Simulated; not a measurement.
# Stackings of Sb2Te3 on Sb2Te3

Shifts are of the upper layer in fractions of its own cell; each row is held in its registry by symmetry or ends near it. The vacuum step is the top level less the bottom one. Sheets.

Computed with PBE+D3(BJ) (plane waves to 420 eV, PAW). No spin–orbit coupling; with elements this heavy it can move edges by tenths of an eV. A dipole correction is on.

```tsv
registry and contact	space group	spacing (Å)	energy over the lowest (meV/Å²)	vacuum step (eV)	PBE gap (eV)
antiparallel, no shift; facing Te atop Te	P-6m2	3.76	14.3	0.00	0.59
antiparallel, shifted by (1/3,2/3); facing atoms over hollows or bridges	P3m1	2.79	1.8	-0.06	0.48
parallel, no shift; facing atoms over hollows or bridges	P-3m1	2.95	4.4	0.00	0.52
parallel, shifted by (1/3,2/3); facing Te atop Te	P-3m1	3.72	13.9	0.00	0.59
parallel, shifted by (2/3,1/3); facing atoms over hollows or bridges	P-3m1	2.63	0.0	0.00	0.43
```
